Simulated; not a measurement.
Time series of an NVE run of SiC (zinc blende; 3C polytype), cell Si32C32, with the crystal as the starting point, held near 4 GPa [in the run: it stayed crystalline; density 3.21 g/cm³]. Computed with PBE (plane waves, PAW). Free energies are counted from the first row's. On the run's last frame a denser k-mesh moved the forces by 0.029 eV/Å rms, the static pressure by -0.27 GPa and the free energy by -64 meV/atom, which is about how far such values are converged.

```tsv
t (fs)	F − F0 (eV)	E_kin (eV)	P (GPa)	gap at the supercell's Γ (eV)
0.0	0.000	2.788	4.16	1.15
77.0	0.339	2.450	4.26	1.06
154.0	0.365	2.424	4.16	1.08
231.0	0.344	2.445	4.17	1.13
308.0	0.313	2.476	4.06	1.09
385.0	0.128	2.658	3.98	1.15
462.0	0.158	2.630	4.18	1.12
539.0	0.389	2.401	4.23	1.12
616.0	0.266	2.523	4.22	1.16
693.0	0.392	2.397	4.17	1.11
770.0	0.299	2.489	4.07	1.16
847.0	0.223	2.565	4.07	1.14
924.0	0.331	2.458	4.12	1.14
1001.0	0.196	2.592	4.27	1.16
1078.0	0.307	2.481	4.24	1.07
1155.0	0.569	2.220	4.14	1.08
1232.0	0.357	2.431	4.10	1.13
1309.0	0.166	2.622	4.03	1.05
1386.0	0.470	2.318	4.08	1.11
1463.0	0.325	2.463	4.13	1.03
1540.0	0.178	2.611	4.20	1.06
1617.0	0.231	2.557	4.17	1.09
1694.0	0.701	2.087	4.12	1.09
1771.0	0.189	2.598	4.09	1.10
1848.0	0.332	2.456	4.11	1.12
1925.0	0.205	2.583	4.10	1.09
2002.0	0.286	2.502	4.26	1.19
2079.0	0.253	2.535	4.17	1.13
2156.0	0.327	2.461	4.09	1.15
2233.0	0.236	2.551	4.03	1.13
2310.0	0.234	2.553	4.01	1.08
```

Q: Estimate the mean temperature and pressure of the run and judge its energy conservation.

A: With 3N − 3 = 189 degrees of freedom, T = 2⟨E_kin⟩/((3N − 3)k_B) = 307 K over all steps; mean pressure 4.12 ± 0.01 GPa; F + E_kin drifts by -0.01 meV/atom per ps, negligible against the kinetic energy of 39 meV/atom. The gap at the supercell's Γ point averages 1.11 eV.
